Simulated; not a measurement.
Start of a relaxation of In-slab on WS2 (a run towards one local minimum of the spacing) (WS2 trigonal-prismatic (1H); facing atoms over hollows or bridges; layers strained to one cell):

```yaml
crystal:
  lattice:
    - [3.15936, 0.00000, 0.00000]
    - [-1.57968, 2.73608, 0.00000]
    - [0.00000, 0.00000, 32.18100]
  atoms:
    - { symbol: S, position: [0.66667, 0.33333, 0.27967] }
    - { symbol: W, position: [0.33333, 0.66667, 0.32845] }
    - { symbol: S, position: [0.66667, 0.33333, 0.37724] }
    - { symbol: In, position: [0.00000, 0.00000, 0.46736] }
    - { symbol: In, position: [0.66667, 0.33333, 0.55168] }
    - { symbol: In, position: [0.33333, 0.66667, 0.63600] }
    - { symbol: In, position: [0.00000, 0.00000, 0.72032] }
```

Computed with PBE+D3(BJ) (plane waves to 420 eV, PAW). Scalar-relativistic, without spin–orbit coupling. Its k-point mesh 15×15×1, Fermi–Dirac width 0.05 eV. A dipole correction is on.

Held fixed: the whole cell; x and y of atoms 6, 7 are held; free forces relaxed under 0.012 eV/Å.

Q: What does it relax into, and how much energy is released?

A: The energy falls by 0.050 eV, and the end has space group P3m1, which the start had and the run cannot lower; the largest move of an atom within the cell is 0.461 Å (In7).

```yaml
crystal:
  lattice:
    - [3.15936, 0.00000, 0.00000]
    - [-1.57968, 2.73608, 0.00000]
    - [0.00000, 0.00000, 32.18100]
  atoms:
    - { symbol: S, position: [0.66667, 0.33333, 0.27141] }
    - { symbol: W, position: [0.33333, 0.66667, 0.32039] }
    - { symbol: S, position: [0.66667, 0.33333, 0.36955] }
    - { symbol: In, position: [0.00000, 0.00000, 0.46545] }
    - { symbol: In, position: [0.66667, 0.33333, 0.55531] }
    - { symbol: In, position: [0.33333, 0.66667, 0.64398] }
    - { symbol: In, position: [0.00000, 0.00000, 0.73464] }
```
